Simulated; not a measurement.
Start of a relaxation of arsenene monolayer (arsenene a predicted or substrate-bound sheet, here free):

```xyz
2
Lattice="3.6000 0.0000 0.0000 -1.8000 3.1177 0.0000 0.0000 0.0000 19.4000" Properties=species:S:1:pos:R:3 pbc="T T T"
As     0.0000     2.0785     9.0000
As     1.8000     1.0392    10.4000
```

Computed with PBE+D3(BJ) (plane waves to 420 eV, PAW). Spin–orbit coupling is left out. Its k-point mesh 12×12×1, Fermi–Dirac width 0.01 eV.

Held fixed: cell quantities c, alpha, beta; free forces relaxed under 0.01 eV/Å.

Q: What does it relax into, and how much energy is released?

A: The energy falls by 0.004 eV, and the end has space group P-3m1, which the start had and the run cannot lower.

```xyz
2
Lattice="3.5718 0.0000 0.0000 -1.7859 3.0933 0.0000 0.0000 0.0000 19.4000" Properties=species:S:1:pos:R:3 pbc="T T T"
As     0.0000     2.0622     9.0012
As     1.7859     1.0311    10.3988
```
